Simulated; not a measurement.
# Sensitivity of a calculation on CsSnI₃ (P1, 5 atoms in the cell) to its settings

```
CELL_PARAMETERS angstrom
      6.28623     0.00000     0.00000
      0.00000     6.28623     0.00000
      0.00000     0.00000     6.28623
ATOMIC_POSITIONS crystal
  Cs 0.52083 0.49280 0.49961
  Sn 0.98869 0.00152 0.00857
  I  0.48695 0.99431 0.01256
  I  0.98970 0.50523 0.98126
  I  0.01383 0.00614 0.49799
```

Base run A: HSE06, default PAW files made with PBE run with an electronic-structure code, self-consistent single point.

Its settings: basis.ecutwfc = 420 eV; kpoints.mp_grid.grid = 2 2 2; hamiltonian.xc = hse06; hamiltonian.pseudopotentials = {kind: paw} (the program's default PAW files); scf.occupations.method = gaussian; scf.occupations.width = 0.05 eV.

The starting cell comes from a database of computed structures (which also holds hypothetical and non-ambient phases and stackings), without a prior relaxation at this level. Its atoms were displaced at random from the sites of space group no. 221. Spin-orbit coupling is off. The program's pressure includes its estimate of the finite-basis (Pulay) stress.

ΔF is the free energy per atom less that of run A. A dash stands where there is no value to compare (another energy zero or no entropy term, no result, no spin, no clean gap, or a mesh too coarse for one). Total energies depend on the potentials, the functional and any Hubbard or dispersion term, so they are compared only between runs that share all of them.

Runs C sample the zone with one or two k-points, far too few for so small a cell.

Runs:
- B: hamiltonian.xc: hse06 → pbe0 [PBE0]
- C: kpoints.mp_grid.grid: 2 2 2 → 1 1 1
- D: scf.convergence.dr2_threshold: default (1e-07 eV) → 1e-06 eV
- E: scf.exx.singularity: default → regularized
- F: scf.mixing.algorithm: default (the program chose MSR1) → anderson; scf.mixing.beta: default → 0.7

```json
[
 {"run": "A", "ΔF (meV/atom)": "0.00", "pressure (GPa)": "0.91", "largest force (eV/Å)": "0.208", "gap on the mesh (eV)": "1.021", "k-points": "8"},
 {"run": "B", "ΔF (meV/atom)": "–", "pressure (GPa)": "0.89", "largest force (eV/Å)": "0.212", "gap on the mesh (eV)": "1.699", "k-points": "8"},
 {"run": "C", "ΔF (meV/atom)": "-793.3", "pressure (GPa)": "-1.53", "largest force (eV/Å)": "0.462", "gap on the mesh (eV)": "5.272", "k-points": "1"},
 {"run": "D", "ΔF (meV/atom)": "0.00", "pressure (GPa)": "0.91", "largest force (eV/Å)": "0.208", "gap on the mesh (eV)": "1.021", "k-points": "8"},
 {"run": "E", "ΔF (meV/atom)": "–", "pressure (GPa)": "0.90", "largest force (eV/Å)": "0.208", "gap on the mesh (eV)": "1.026", "k-points": "8"},
 {"run": "F", "ΔF (meV/atom)": "0.00", "pressure (GPa)": "0.91", "largest force (eV/Å)": "0.208", "gap on the mesh (eV)": "1.021", "k-points": "8"}
]
```

Run D against A: The free energy is nearly the same (within 1 meV/atom), the pressure stays at 0.91 GPa, the largest force stays at 0.208 eV/Å and the gap on the mesh stays at 1.021 eV.

Run F against A: The free energy hardly moves (within 1 meV/atom), the pressure stays at 0.91 GPa, the largest force stays at 0.208 eV/Å and the gap on the mesh stays at 1.021 eV.

Run C against A: The free energy falls by 793 meV/atom, the pressure goes from 0.91 to -1.53 GPa, the largest force goes from 0.208 to 0.462 eV/Å and the gap on the mesh goes from 1.021 to 5.272 eV.

Left out of this page: 1 run of the series held back from this collection.

Keys are those of the program.
